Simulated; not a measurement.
DFT, PBE, plane waves, the program's default PAW files: Ru(0001) slab of 4 layers, 3x3, atoms displaced (Ru36), unrelaxed, 36 atoms. Basis and mesh were picked for this test and aren't claimed converged.

```
Property                                                  Value
-----------------------------  --------------------------------
cell                           8.12, 8.12, 20.42 Å; 90, 90, 60°
distance to the nearest atom                     2.57 to 2.67 Å
task                                               single point
k mesh                                                    4×4×1
hamiltonian.xc                                              pbe
kind of files                                               paw
scf.occupations.method                              fermi_dirac
scf.occupations.width                                    0.1 eV
output.forces                                              true
memory maximum (--max-ram)                               200GiB
accuracy                                       medium (default)
basis.precision                                  auto (default)
basis.xc_grid                                       2 (default)
scf.eigensolver.kind                             auto (default)
scf.convergence.dr2_threshold                   1e-07 (default)
scf.lower_state_search                          light (default)
k-points after symmetry                                      10
bands at the start                                          346
electrons                                                   576
plane waves at Γ                                          22791
cutoff (eV)                                                 420
FFT grid                                              60×60×144
symmetry operations                                           1
```

Machine: one whole node, AMD EPYC (Zen 5), 96 cores on 1 socket, no SMT, 12 L3 cache groups; 94 cores' worth of CPU time may be used.

Times are wall-clock medians of two to five runs, from launch to exit, with nothing else on the machine. Processes are pinned to neighbouring cores unless said otherwise. The build: release build for x86-64 with AVX-512, one process with threads; another build can shift the numbers. Scratch files lie in a memory file system.

All on 32 threads. Base settings, kept where nothing else is said: scf.mixing.preconditioner = auto (default), scf.mixing.algorithm = auto (default) (scf.mixing.beta not set). The candidates, on 32 cores each, agree within 1.0 meV/atom in energy, 10 meV/Å in forces (largest component):
A. scf.mixing.algorithm = broyden, scf.mixing.beta = 0.1
B. scf.mixing.preconditioner = local_kerker
C. scf.mixing.algorithm = msr1
D. scf.mixing.preconditioner = kerker, scf.mixing.algorithm = broyden
E. scf.mixing.preconditioner = kerker
F. scf.mixing.preconditioner = none
G. scf.mixing.preconditioner = ldos
H. the base settings

**Question.** Which choice gives the shortest wall time?

**Answer.** H and G and C, at 8.9 s to 9.0 s, level within 8 % or the scatter of repeats. At the other end E takes 3.4× as long.

| candidate | wall time | repeats | SCF iterations |
|---|---|---|---|
| H | 8.9 s | 2 runs within 1 % | 9 |
| G | 8.9 s | 2 runs within 1 % | 9 |
| C | 9.0 s | 2 runs within 2 % | 9 |
| B | 13 s | 2 runs within 1 % | 17 |
| A | 14 s | 2 runs within 1 % | 15 |
| F | 20 s | 2 runs within 1 % | 27 |
| D | 27 s | 2 runs within 1 % | 41 |
| E | 30 s | 2 runs within 1 % | 45 |

From the slowest to the fastest: The largest move is in band solves (diag): 27 s to 7.4 s. The band solves carry the change: the iterations make 210466 against 62479 applications of H to a band, at 0.13 against 0.12 ms of diag time each. As resolved by the program: preconditioner Kerker against LDOS. In the fastest run the program took: scf.mixing.algorithm MSR1, scf.mixing.preconditioner LDOS, scf.eigensolver.kind band_cg, --slots 7, --kpoint-pools 1.

Keys are those of the program.
